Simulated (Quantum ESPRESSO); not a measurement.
Short convergence ladders for a (110) slab of CsI (cut from a parent of space group no. 221; 4 atoms in the cell)

```xyz
4
Lattice="4.5563 0.0000 0.0000 0.0000 6.4436 0.0000 0.0000 0.0000 17.2217" Properties=species:S:1:pos:R:3 pbc="T T T"
Cs     0.0000     3.2218     7.0000
I      2.2781     0.0000     7.0000
Cs     0.0000     0.0000    10.2217
I      2.2781     3.2218    10.2217
```

Base method: PBEsol, GBRV 1.5 ultrasoft (PBESOL) pseudopotentials (plane waves; Quantum ESPRESSO).

Base settings: ecutwfc = 40 Ry; ecutrho = 200 Ry; occupations = smearing; smearing = fermi-dirac; degauss = 0.000734986 Ry; mixing_mode = local-TF; potentials = {Cs: cs_pbesol_v1.uspp.F.UPF, I: i_pbesol_v1.uspp.F.UPF}; K_POINTS = automatic 3 2 1 0 0 0; conv_thr = 1e-08 Ry; mixing_beta = 0.2.

The count of work is k-points × plane waves × bands × iterations; it is no time. Core times come from one kind of shared machine, to one figure; runs under 30 s give none.

**The vacuum**

The mesh stays at the base's, so the ladder's end is converged at best in this setting alone.

Only quantities that move along the ladder and can be compared are tabulated; the gap is left out on so coarse a mesh.

| vacuum between outermost atoms (Å) | free energy less the last step's (meV/atom) | largest difference of a force vector from the last step's (eV/Å) | count of work / last | core time / last (rough) |
|---|---|---|---|---|
| 3.0 | -159.29 | 0.067 | 0.094 | 0.10 |
| 5.0 | -27.70 | 0.077 | 0.15 | 0.1 |
| 7.0 | -3.14 | 0.009 | 0.22 | 0.1 |
| 14.0 | -0.03 | 0.000 | 0.44 | 0.4 |
| 30.0 | 0.00 | 0.000 | 1.0 | 1 |

At 3.0 Å the gap is narrower than the spacing of the slab's own two layers, so the periodic images join up into a slightly compressed bulk crystal: that step has no free surface, and its low energy is mostly the binding between the faces.

Smallest vacuum between outermost atoms (Å) that holds the free energy within 2 meV/atom of the last step, with all finer ones: 14.0, at 0.44 of the last step's count of work and about 0.4 of the last step's time; the step before is off by 3.1 meV/atom.

Smallest vacuum between outermost atoms (Å) that holds the forces within 0.02 eV/Å of the last step, with all finer ones: 7.0, at 0.22 of the last step's count of work and about 0.1 of the last step's time; the step before is off by 0.077 eV/Å.

**The k-point mesh**

Only quantities that move along the ladder and can be compared are tabulated.

| K_POINTS | free energy less the last step's (meV/atom) | largest difference of a force vector from the last step's (eV/Å) | count of work / last | core time / last (rough) |
|---|---|---|---|---|
| automatic 2 1 1 0 0 0 | 18.20 | 0.102 | 0.047 | 0.2 |
| automatic 3 2 1 0 0 0 | 5.28 | 0.004 | 0.094 | 0.3 |
| automatic 4 3 1 0 0 0 | 0.60 | 0.000 | 0.12 | 0.2 |
| automatic 14 10 1 0 0 0 | 0.00 | 0.000 | 1.0 | 1 |

Coarsest K_POINTS that holds the forces within 0.01 eV/Å of the last step, with all finer ones: automatic 3 2 1 0 0 0, at 0.094 of the last step's count of work and about 0.3 of the last step's time; the step before is off by 0.10 eV/Å.

Coarsest K_POINTS that holds the free energy within 2 meV/atom of the last step, with all finer ones: automatic 4 3 1 0 0 0, at 0.12 of the last step's count of work and about 0.2 of the last step's time; the step before is off by 5.3 meV/atom.

**The plane-wave cutoff**

Moved along: ecutrho.

The mesh stays at the base's, so the ladder's end is converged at best in this setting alone.

Only quantities that move along the ladder and can be compared are tabulated; the gap is left out on so coarse a mesh.

```tsv
ecutwfc	free energy less the last step's (meV/atom)	count of work / last	core time / last (rough)
20 Ry	5.05	0.13	0.1
28 Ry	1.90	0.21	0.1
40 Ry	0.29	0.40	0.3
80 Ry	0.00	1.0	1
```

Coarsest ecutwfc that holds the free energy within 1 meV/atom of the last step, with all finer ones: 40 Ry, at 0.40 of the last step's count of work and about 0.3 of the last step's time; the step before is off by 1.9 meV/atom.

On the base run: the starting cell has typed, rounded lattice constants, without a prior relaxation at this level. The slab is cut from that crystal, and its faces are unrelaxed. Its lattice was rescaled by up to half a per cent. Spin polarisation is off, which suits this closed-shell ionic salt; a gap of a slab can lie between surface states.
